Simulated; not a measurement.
Levels about the gap of amorphous Si20Sn5O45 (70 atoms in a cell of 1120 Å³, 2.78 g/cm³; zone centre alone, so wide bands show as single levels with stretches between that a denser mesh fills), at the geometry that PBE relaxed, where it gives 0.0 GPa on a denser mesh. The participation number counts the atoms over which a state spreads; weights are charges in smoothed Voronoi cells. The levels come from a single point, so bond lengths are those of that geometry. Method of the levels: PBE, scalar-relativistic without spin-orbit coupling. Sampling: the zone centre alone; Fermi-Dirac width 0.02 eV; no spin polarisation. At PBE the levels at the empty edge of the gap are localised, with most of their weight on Sn, a regular constituent of this glass. The first empty level that spreads over more than ten atoms lies 4.1 eV above the highest filled one, which is itself spread over only about seven.

A CHGNet melt-quench gave the starting glass, which DFT then relaxed. O atoms were pushed apart under 1.9 Å during the dynamics, to hinder bonds among them. The hot cell started wider than the set density and was brought back towards it in steps. It is the lowest in DFT energy of 2 quenches. It is a model cell: composition and starting density were chosen by hand, and all elements were melted together. No dispersion term was used. Its density started from a set value of 2.90 and ended at 2.78 g/cm³. The simulated quench (nominally 190 K/ps over its main leg) is rapid and tends to freeze in more defects than a deposited or slowly cooled glass has. A cell of this size samples the disorder only roughly. Volume and shape were free in the relaxation.

```tsv
E - E(highest filled), eV	filling	participation number	largest on	weight O	weight Sn	weight Si
-1.19	filled	5.5	O, 2 neighbours	0.95	0.02	0.03
-1.06	filled	6.7	O, 2 neighbours	0.95	0.02	0.03
-0.95	filled	4.9	O, 2 neighbours	0.93	0.04	0.03
-0.72	filled	7.2	Sn, 2 neighbours	0.51	0.47	0.03
-0.67	filled	7.9	Sn, 3 neighbours	0.59	0.37	0.04
-0.30	filled	10.4	Sn, 3 neighbours	0.53	0.44	0.04
0.00	filled	7.3	Sn, 2 neighbours	0.52	0.44	0.04
2.63	empty	4.3	Sn, 2 neighbours	0.32	0.66	0.02
2.99	empty	4.9	Sn, 2 neighbours	0.33	0.64	0.03
3.50	empty	4.5	Sn, 3 neighbours	0.39	0.57	0.04
3.97	empty	3.4	Sn, 2 neighbours	0.42	0.54	0.04
4.10	empty	13.4	Sn, 2 neighbours	0.47	0.47	0.06
4.38	empty	35.8	Sn, 3 neighbours	0.58	0.22	0.19
4.69	empty	16.8	Sn, 3 neighbours	0.52	0.36	0.12
```

Most localised among these is the empty level at +3.97 eV, on a Sn atom, which has 2 neighbours (O 2.04 Å, O 2.09 Å).
